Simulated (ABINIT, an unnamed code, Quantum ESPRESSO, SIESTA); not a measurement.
One structure in several programs: AlB2 (P6/mmm, 3 atoms in the cell)

Self-consistent single point.

```
AlB2
1.0
    2.98931     0.00000     0.00000
   -1.49465     2.58881     0.00000
    0.00000     0.00000     3.26026
Al B
1 2
Direct
  0.00000   0.00000   0.00000
  0.66667   0.33333   0.50000
  0.33333   0.66667   0.50000
```

All programs got the same cell, k-point mesh and kind of occupations (in the unnamed code's words: kpoints.mp_grid.grid = 17 17 13; scf.occupations.method = fermi_dirac; scf.occupations.width = 0.0037 Ry); potentials, basis and cutoffs are each program's usual ones.

```json
[
 {"code": "unnamed code", "model": "PBE, default PAW files", "pressure (GPa)": "3.72", "k-points": "231", "cutoff": "30.9 Ry"},
 {"code": "ABINIT", "model": "PBE, norm-conserving pseudopotentials (PseudoDojo nc-sr-05 PBE standard)", "pressure (GPa)": "3.54", "k-points": "231", "cutoff": "38 Ha"},
 {"code": "Quantum ESPRESSO", "model": "PBE, GBRV 1.5 ultrasoft (PBE) pseudopotentials", "pressure (GPa)": "4.16", "k-points": "231", "cutoff": "40 Ry"},
 {"code": "SIESTA", "model": "GGA PBE, numerical atomic orbitals DZP, PseudoDojo PBE standard norm-conserving potentials (rewritten from UPF to PSML)", "pressure (GPa)": "5.48", "k-points": "1879", "cutoff": "grid 350 Ry"}
]
```

The spread over the programs that give each value: pressure within 1.94 GPa.

The starting cell comes from a database of computed structures (which also holds hypothetical and non-ambient phases and stackings), without a prior relaxation at this level. Its lattice was rescaled by a random factor within 2.5 % of one. On the unnamed code's run: In the base run, with a pressure of about 4 GPa the cell is away from its equilibrium volume at this level.

Question: Why do the programs differ, and what cannot be compared?

Answer: Differences of this kind can come from the potentials, where these differ, and from what each basis and cutoff leave unconverged. The zero of total energies and Fermi levels follows the potentials and each program's conventions, so they are not compared here. SIESTA uses small atom-centred bases, whose incompleteness enters pressures, forces and empty levels differently from a plane-wave cutoff. The unnamed code's pressure is given at a fixed set of plane waves, as the other plane-wave codes print theirs; with its correction for the finite basis it is 3.97 GPa (the shift of 0.25 GPa shows how far the cutoff is from converged). The unnamed code's smearing width was typed in Ry to four decimals, so it matches the others to a few per cent. The programs reduce the same mesh by symmetry to different extents, which changes the work and not the result. In the pressure, SIESTA (by 1.77) lies more than 1 GPa from the median of the plane-wave programs.

Left out of this page: GPAW and FLEUR (not drawn, or without a comparable value).

The unnamed code is an electronic-structure program.

Keys are those of the unnamed code.
